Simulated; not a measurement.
Time series of an NVE run of InN (zinc blende; a metastable form), cell In32N32, with the crystal as the starting point, above the temperature where the real material decomposes or loses its volatile element at ambient pressure [in the run: it stayed crystalline; density 6.48 g/cm³, volume +7 % from the start crystal's]. All values below come from PBE (plane waves, PAW). Free energies are counted from the first row's. On the run's last frame a denser k-mesh moved the forces by 0.053 eV/Å rms, the static pressure by -0.50 GPa and the free energy by -18 meV/atom, which is about how far such values are converged.

```csv
t (fs),F − F0 (eV),E_kin (eV),P (GPa)
0.0,0.000,6.808,0.15
36.0,-0.654,7.458,-0.15
72.0,-1.406,8.209,-0.23
108.0,-0.916,7.719,-0.16
144.0,-0.936,7.741,-0.20
180.0,-0.732,7.536,-0.04
216.0,-0.380,7.183,0.09
252.0,-0.788,7.594,0.04
288.0,-0.840,7.645,0.14
324.0,-1.094,7.895,-0.15
360.0,-1.242,8.045,0.18
396.0,-1.283,8.083,-0.45
432.0,-0.701,7.505,0.11
468.0,-1.327,8.130,-0.06
504.0,-1.500,8.301,-0.30
540.0,-0.296,7.098,0.24
576.0,-0.810,7.612,-0.62
612.0,-1.821,8.620,0.10
648.0,-1.987,8.788,-0.11
684.0,-0.827,7.630,-0.51
720.0,-1.253,8.053,0.27
756.0,-1.822,8.622,-0.33
792.0,-0.990,7.792,-0.12
828.0,-0.208,7.013,-0.03
864.0,-1.649,8.449,0.14
900.0,-1.109,7.912,-0.13
936.0,-1.738,8.537,-0.20
972.0,-1.294,8.096,-0.11
1008.0,-0.952,7.752,-0.41
1044.0,-1.285,8.087,0.35
1080.0,-0.906,7.709,0.01
1116.0,-1.046,7.846,-0.04
1152.0,-0.454,7.259,0.32
1188.0,-0.393,7.196,-0.01
1224.0,-0.737,7.542,0.07
1260.0,-0.979,7.783,0.14
1296.0,-0.831,7.635,-0.10
1332.0,-0.430,7.234,0.27
1368.0,-1.435,8.235,-0.46
1404.0,-0.943,7.744,-0.13
1440.0,-1.702,8.502,0.07
1476.0,-1.201,8.003,-0.45
1512.0,-0.691,7.493,0.00
1548.0,-1.726,8.527,0.24
1584.0,-0.964,7.769,-0.52
1620.0,-0.382,7.183,0.74
1656.0,-0.667,7.469,-0.13
1692.0,-1.250,8.053,-0.30
1728.0,-1.302,8.104,0.56
1764.0,-0.652,7.455,-0.36
1800.0,-0.599,7.401,-0.17
1836.0,-1.427,8.228,0.39
1872.0,-0.776,7.581,-0.17
1908.0,-0.894,7.692,0.27
1944.0,-1.210,8.012,-0.36
1980.0,-1.718,8.515,0.00
2016.0,-1.029,7.831,0.17
2052.0,-0.807,7.612,-0.08
2088.0,-0.910,7.709,0.02
2124.0,-0.713,7.514,-0.53
2160.0,-1.759,8.560,0.26
2196.0,-1.554,8.356,-0.24
2232.0,-1.185,7.986,-0.26
2268.0,-0.644,7.446,-0.01
2304.0,-0.665,7.468,-0.06
2340.0,-1.007,7.808,0.11
2376.0,-0.949,7.750,0.19
2412.0,-1.370,8.171,-0.17
2448.0,-1.337,8.138,-0.13
2484.0,-1.208,8.010,0.18
2520.0,-0.746,7.548,-0.01
2556.0,-0.691,7.494,-0.26
2592.0,-1.634,8.434,-0.08
```

Estimate the mean temperature and pressure of the run and judge its energy conservation.

With 3N − 3 = 189 degrees of freedom, T = 2⟨E_kin⟩/((3N − 3)k_B) = 945 ± 2 K over all steps (the rows shown are a sparse sample of these and give a somewhat higher mean); mean pressure 0.00 ± 0.01 GPa; F + E_kin drifts by -0.01 meV/atom per ps, negligible against the kinetic energy.
